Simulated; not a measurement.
# LiH under a change: H interstitial (started 1.41 Å from the nearest host atom), symmetric start

The reference is a 16-atom supercell of LiH in the rock salt structure (space group Fm-3m, No. 225; a = 3.980 Å) at its relaxed geometry.

Perturbation: a neutral H interstitial (started 1.41 Å from the nearest host atom), symmetric start, atoms relaxed at fixed cell.

Method: plane-wave PAW DFT at the PBEsol level (unnamed code 420 eV), scalar-relativistic without spin-orbit coupling. Settings: 5×5×5 k-points, 0.01 eV Fermi–Dirac smearing.

```csv
quantity,base,changed,shift
pressure,0.0 GPa,2.1 GPa,+2.1 GPa
largest displacement of a host atom from its site in the perfect cell,–,0.20 Å,–
final site of the added atom,–,2 H at 1.58 Å and 2 Li at 1.61 Å (all in one plane),–
```

Cost of the whole job for the changed cell (relaxation, final SCF and bands): around 80 core-seconds (rough).

In so small a cell the defect repeats every few ångströms: this is an ordered compound, not a dilute defect. The mesh was chosen for an insulator and is coarse for the gapless case. The defect started on the symmetric site and kept its symmetry, so it may sit on a saddle. Seeded moments were not kept for H interstitial (started 1.41 Å from the nearest host atom). The defect cell was run spin-polarised and ends with 0.0 μB although it has an odd number of electrons, so both spins share a partly filled band. A state with an unpaired spin may lie lower and relax differently.
